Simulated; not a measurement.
The parent structure is HfO2 (space group P4_2/nmc, No. 137; a = 3.604 Å, c = 5.264 Å). Axes: x, y, z lie along a, b, c of the conventional cell.

(Cell as relaxed with PBE.)

Levels (PAW): PBE (420 eV, no spin-orbit coupling); r2SCAN (500 eV, scalar-relativistic without spin-orbit coupling).

Each level relaxes its own structure.

```
base                      PBE    r2SCAN
-------------------  --------  --------
volume per atom      11.40 Å³  11.09 Å³
lattice parameter a   3.604 Å   3.577 Å
band gap              4.67 eV   5.27 eV
```

Perturbation: the symmetric strain tensor [-0.0029 0.0074 0.0067; 0.0074 -0.0014 -0.0033; 0.0067 -0.0033 0.0084]; the atoms relax in the strained cell.

```tsv
quantity	PBE	r2SCAN
smallest direct gap	4.70 eV	5.29 eV
stress (xx, yy, zz, yz, xz, xy; compression positive)	(1.00, 0.73, -1.69, -0.05, 0.04, -2.35) GPa	(1.06, 0.75, -2.05, 0.07, -0.17, -2.64) GPa
band gap	4.67 eV	5.26 eV
energy relative to the base (free energy F)	+1.9 meV/atom	+2.3 meV/atom
shift of the gap caused by the change	0.00 eV	-0.01 eV
```

PBE's smallest direct gap lies 0.59 eV below r2SCAN's; PBE's band gap lies 0.59 eV below r2SCAN's; PBE's energy relative to the base lies 0.3 meV/atom below r2SCAN's. Neither level is exact; r2SCAN is the comparison here, not a measurement.

With Hf present, leaving out spin-orbit coupling can change the band edges. Whether these cells are dynamically stable was not tested. This is not the structure that HfO2 has at room temperature and ambient pressure.
